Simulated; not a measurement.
Base system: BN in the h-BN type structure (space group P6_3/mmc, No. 194; a = 2.5064 Å, c = 6.6138 Å; layered, stacked along the Cartesian z axis). Axes: x lies along a and z along c of the hexagonal cell.

The values are results of PBE-D3(BJ)/PAW, no spin-orbit coupling, not measurements.

Strains are applied to the cell and any free atomic positions relax.

One change was made to it. Results:

| quantity | base | after |
|---|---|---|
| smallest direct gap | 4.64 eV | 4.72 eV |
| energy relative to the base (free energy F) | 0 meV/atom | +19 meV/atom |
| largest internal atomic displacement | – | 0.022 Å |

Task: Which change produced these results?
(A) tensor shear ε_xy = +3.00 %
(B) uniaxial strain ε_yy = −1.39 %
(C) strain tensor (xx, yy, zz, yz, xz, xy) = (−2.61, −0.39, −0.27, −0.61, +0.13, −0.02) %
(D) strain tensor (xx, yy, zz, yz, xz, xy) = (+0.88, −0.76, +1.24, −0.90, +1.73, +0.53) %

Result: C, strain tensor (xx, yy, zz, yz, xz, xy) = (−2.61, −0.39, −0.27, −0.61, +0.13, −0.02) %. For comparison, the energy relative to the base in the other runs: uniaxial strain ε_yy = −1.39 % gives +4.9 meV/atom; strain tensor (xx, yy, zz, yz, xz, xy) = (+0.88, −0.76, +1.24, −0.90, +1.73, +0.53) % gives +3.9 meV/atom; tensor shear ε_xy = +3.00 % gives +34 meV/atom.

Stability against distortions was not tested.
